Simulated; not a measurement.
**Effective masses and thermopower of BaTiO₃ under load (space group P4/mmm)**

```
BaTiO3
1.0
    3.96188     0.00000     0.00000
    0.00000     3.96188     0.00000
    0.00000     0.00000     4.00120
Ba Ti O
1 1 3
Direct
  0.50000   0.50000   0.50000
  0.00000   0.00000   0.00000
  0.50000   0.00000   0.00000
  0.00000   0.50000   0.00000
  0.00000   0.00000   0.50000
```

Calculation: PBEsol with spin-orbit coupling, rigid bands (plane waves, PAW). Condition of this run: uniaxial stress zz = -2 GPa (compression positive) (the target of the relaxation). Geometry: cell and atoms relaxed with PBEsol, then loaded as said.

```
Item                                                                   Result
--------------------------------------------  -------------------------------
band gap                                                              1.77 eV
electron conductivity mass (300 K, dilute)    0.75 (x), 0.75 (y), 0.59 (z) mₑ
hole conductivity mass (300 K, dilute)         1.56 (x), 1.56 (y), 2.9 (z) mₑ
effective density of states N_c (300 K)                           5.5e19 cm⁻³
effective density of states N_v (300 K)                           2.4e20 cm⁻³
density-of-states mass, electrons                                     1.69 mₑ
density-of-states mass, holes                                          4.5 mₑ
Seebeck coefficient, n-type 1e19 cm⁻³, 300 K                        -404 μV/K
Seebeck coefficient, p-type 1e19 cm⁻³, 300 K                         542 μV/K
```

Rigid bands; masses and Seebeck coefficients take one relaxation time τ for all states and one kind of carrier; polarons and phonon drag are left out.

This is the cubic, paraelectric perovskite stretched along z, with the atoms held by symmetry at their centrosymmetric sites. The ferroelectric displacements of the form stable at room temperature and pressure (space group No. 99) are left out.
